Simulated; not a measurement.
## CaS, response to strain

The reference is CaS in the rock salt structure (space group Fm-3m, No. 225).

```yaml
crystal:
  lattice:
    - [0.00000, 2.81660, 2.81660]
    - [2.81660, 0.00000, 2.81660]
    - [2.81660, 2.81660, 0.00000]
  atoms:
    - { symbol: Ca, position: [0.00000, 0.00000, 0.00000] }
    - { symbol: S, position: [0.50000, 0.50000, 0.50000] }
```

Cartesian axes are those of the cell as printed.

Strains are applied to the cell and any free atomic positions relax.

Computed with PBEsol, without spin-orbit coupling.

Notes on the quantities. energy relative to the base: free energy F.

```csv
change,energy relative to the base,band gap,smallest direct gap
base,0 meV/atom,2.16 eV,3.00 eV
tensor shear ε_xy = +1.43 %,+1.9 meV/atom,2.08 eV,2.89 eV
tensor shear ε_xy = +1.71 %,+2.8 meV/atom,2.06 eV,2.86 eV
tensor shear ε_xy = +2.00 %,+3.8 meV/atom,2.04 eV,2.84 eV
tensor shear ε_xy = +0.57 %,?,?,?
tensor shear ε_xy = +0.86 %,+0.7 meV/atom,2.11 eV,2.94 eV
tensor shear ε_xy = +0.29 %,+0.1 meV/atom,2.14 eV,2.98 eV
tensor shear ε_xy = +1.14 %,+1.2 meV/atom,2.10 eV,2.91 eV
```

What belongs in the blanks?


- tensor shear ε_xy = +0.57 %, energy relative to the base: +0.3 meV/atom
- tensor shear ε_xy = +0.57 %, band gap: 2.13 eV
- tensor shear ε_xy = +0.57 %, smallest direct gap: 2.96 eV

Whether these cells are dynamically stable was not tested.
